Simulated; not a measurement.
One structure in several materials: (110) film, 7 layers, bare. Model cells with vacuum, each cut from its own PBE crystal and relaxed in the symmetry of the start; in-plane lattice held, smallest surface cell. Spin was allowed only where a name says so.

Candidates: AlN (zinc blende, the less common polytype); ZnS (zinc blende); BAs (zinc blende); GaN (zinc blende, the less common polytype). No spin-orbit coupling.

### Question
Put the candidates in order of gap, lowest first, for PBE.

### Answer
BAs (zinc blende) (0.20 eV), GaN (zinc blende, the less common polytype) (1.4 eV), ZnS (zinc blende) (2.3 eV), AlN (zinc blende, the less common polytype) (2.5 eV)
